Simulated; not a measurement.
Consider interstitial Cu in hexagonal WC, neutral cell. Method: PBE, PAW (plane waves to 420 eV).

Cell of 54 host sites held at the relaxed PBE lattice; a 3×3×3 k-point mesh shifted by half a step along c; Fermi-Dirac width 0.10 eV, spin-restricted; finite-size errors left in. Static, classical nuclei. Spin-orbit coupling is left out. Sites that were not tried may lie lower.

Barriers: single points on a 4×4×4 k-point mesh shifted by half a step along c at the bands' geometries.

The step: Cu moves alone to another site; the atom moves 2.84 Å along (0.00, 0.00, 1.00) of the unit cell; the moving atom starts with neighbours 3 C at 1.84; 6 W at 2.34 Å and ends with 3 C at 1.84; 6 W at 2.34 Å.

**Question.** Predict the migration barrier of this step from PBE, PAW.

**Answer.** 5.92 eV, the same both ways. At the saddle the moving atom has neighbours 6 C at 2.23; 3 W at 2.06 Å. The saddle point's order was not checked, and it lies on a symmetry element of the cell, where a band can be held.
